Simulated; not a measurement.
```yaml
crystal:
  lattice:
    - [5.57449, -0.00001, 0.04784]
    - [-0.00002, 5.24309, 0.00808]
    - [-0.23009, 2.22282, 26.46890]
  atoms:
    - { symbol: Ga, position: [0.45599, 0.62721, 0.04278] }
    - { symbol: Ga, position: [0.12819, 0.12720, 0.04279] }
    - { symbol: N, position: [0.45261, 0.99643, 0.04153] }
    - { symbol: N, position: [0.13166, 0.49642, 0.04153] }
    - { symbol: Ga, position: [0.96234, 0.59338, 0.10112] }
    - { symbol: Ga, position: [0.62187, 0.09337, 0.10112] }
    - { symbol: N, position: [0.95349, 0.96969, 0.10012] }
    - { symbol: N, position: [0.63077, 0.46970, 0.10011] }
    - { symbol: Ga, position: [0.45958, 0.56722, 0.16216] }
    - { symbol: Ga, position: [0.12467, 0.06722, 0.16217] }
    - { symbol: N, position: [0.45763, 0.94393, 0.16178] }
    - { symbol: N, position: [0.12661, 0.44392, 0.16178] }
    - { symbol: Ga, position: [0.95949, 0.53991, 0.22306] }
    - { symbol: Ga, position: [0.62476, 0.03991, 0.22306] }
    - { symbol: N, position: [0.95794, 0.91707, 0.22215] }
    - { symbol: N, position: [0.62629, 0.41707, 0.22215] }
    - { symbol: Ga, position: [0.45919, 0.51315, 0.28383] }
    - { symbol: Ga, position: [0.12503, 0.01315, 0.28383] }
    - { symbol: N, position: [0.45813, 0.89010, 0.28307] }
    - { symbol: N, position: [0.12610, 0.39010, 0.28307] }
    - { symbol: Ga, position: [0.95984, 0.48606, 0.34462] }
    - { symbol: Ga, position: [0.62437, 0.98606, 0.34462] }
    - { symbol: N, position: [0.95760, 0.86318, 0.34391] }
    - { symbol: N, position: [0.62661, 0.36318, 0.34391] }
    - { symbol: Ga, position: [0.46039, 0.45953, 0.40545] }
    - { symbol: Ga, position: [0.12380, 0.95953, 0.40545] }
    - { symbol: N, position: [0.45653, 0.83646, 0.40437] }
    - { symbol: N, position: [0.12767, 0.33646, 0.40437] }
    - { symbol: Ga, position: [0.96353, 0.43279, 0.46641] }
    - { symbol: Ga, position: [0.62064, 0.93279, 0.46641] }
    - { symbol: N, position: [0.95093, 0.80754, 0.46550] }
    - { symbol: N, position: [0.63325, 0.30755, 0.46550] }
    - { symbol: Ga, position: [0.46539, 0.41356, 0.52486] }
    - { symbol: Ga, position: [0.11881, 0.91358, 0.52485] }
    - { symbol: N, position: [0.44315, 0.78134, 0.52337] }
    - { symbol: N, position: [0.14103, 0.28132, 0.52338] }
    - { symbol: La, position: [0.53328, 0.24676, 0.66367] }
    - { symbol: La, position: [0.05090, 0.74674, 0.66367] }
    - { symbol: Al, position: [0.55269, 0.77081, 0.59214] }
    - { symbol: Al, position: [0.03143, 0.27082, 0.59213] }
    - { symbol: O, position: [0.32529, 0.01994, 0.60909] }
    - { symbol: O, position: [0.71937, 0.44438, 0.58490] }
    - { symbol: O, position: [0.86475, 0.94441, 0.58491] }
    - { symbol: O, position: [0.25883, 0.51995, 0.60907] }
    - { symbol: O, position: [0.60412, 0.72952, 0.66904] }
    - { symbol: O, position: [0.97997, 0.22970, 0.66903] }
    - { symbol: La, position: [0.53651, 0.17529, 0.80857] }
    - { symbol: La, position: [0.04770, 0.67529, 0.80858] }
    - { symbol: Al, position: [0.54764, 0.70552, 0.73881] }
    - { symbol: Al, position: [0.03650, 0.20550, 0.73881] }
    - { symbol: O, position: [0.28944, 0.95254, 0.73825] }
    - { symbol: O, position: [0.79460, 0.45123, 0.75146] }
    - { symbol: O, position: [0.78953, 0.95126, 0.75144] }
    - { symbol: O, position: [0.29469, 0.45250, 0.73828] }
    - { symbol: O, position: [0.50091, 0.67117, 0.81607] }
    - { symbol: O, position: [0.08319, 0.17097, 0.81606] }
    - { symbol: La, position: [0.55648, 0.11382, 0.95458] }
    - { symbol: La, position: [0.02763, 0.61387, 0.95460] }
    - { symbol: Al, position: [0.53697, 0.64268, 0.88500] }
    - { symbol: Al, position: [0.04713, 0.14260, 0.88498] }
    - { symbol: O, position: [0.29252, 0.88801, 0.89587] }
    - { symbol: O, position: [0.79503, 0.39476, 0.88641] }
    - { symbol: O, position: [0.78910, 0.89485, 0.88643] }
    - { symbol: O, position: [0.29139, 0.38797, 0.89585] }
    - { symbol: O, position: [0.57780, 0.59532, 0.97101] }
    - { symbol: O, position: [0.00623, 0.09527, 0.97107] }
```

The first 36 atoms are the substrate (GaN-wz), the rest the film (LaAlO3-c).

Values marked by level come from PBE (plane waves to 420 eV, PAW); HSE06 (plane waves to 420 eV, PAW). Geometries and values that name no level are of the first. Scalar-relativistic, without spin–orbit coupling; PBE gaps are too small against experiment. Its k-point mesh 4×5×1, Fermi–Dirac width 0.05 eV. HSE06 ran on meshes of its own (7×7×4); its edges and gaps are taken over the mesh and over extra points off it, mostly where PBE has its edges.

Describe the bonding at the interfaces.

A periodic stack without vacuum, cubic LaAlO3 (0 0 1) on wurtzite GaN (1 1 0) (film strained to the substrate, started from cuts of the bulks and a machine-learned relaxation; slabs Ga18N18 and La6Al6O18, which can lie off the formulas): substrate slab Ga18N18, film La6Al6O18, surface cells [[0, 1], [-1, 0]] and [[-1, 1], [-1, -1]], film strained by -2.8 and +3.4 %, outermost planes GaN/GaN and AlO/LaO as cut, which need not be the usual terminations and can put a slab off its formula.
| Quantity | Result |
|---|---|
| interface area | 29.2 Å² |
| period | 26.47 Å |
| heights between the nearest atoms of the two slabs at the two interfaces | 1.59 and 1.86 Å |
| Ga–La contacts across the interfaces within 1.22 times the sum of covalent radii | 12, mean 3.68 Å |
| Ga–O contacts across the interfaces within 1.22 times the sum of covalent radii | 4, mean 2.10 Å |
| La–N contacts across the interfaces within 1.22 times the sum of covalent radii | 2, mean 2.41 Å |
| Al–Ga contacts across the interfaces within 1.22 times the sum of covalent radii | 2, mean 2.74 Å |
| Al–N contacts across the interfaces within 1.22 times the sum of covalent radii | also present, and shorter than the Al–Ga contacts |
| PBE gap of the stack on the mesh, by band count | 1.68 eV |
| two interfaces | unlike, so that offsets are their mean |
| Fermi level over the substrate's valence edge (PBE) | +1.06 eV |
| spin-polarised check at this geometry | falls back to no moment |
| slope of the mean potential energy in the substrate | +8.3 MV/cm × e |
| band offsets | not given, since the film is too thin to average or its bulk reference is missing |
| levels of the stack inside the substrate's PBE gap at the listed points (of the film's bands or of the interfaces) | 2 |
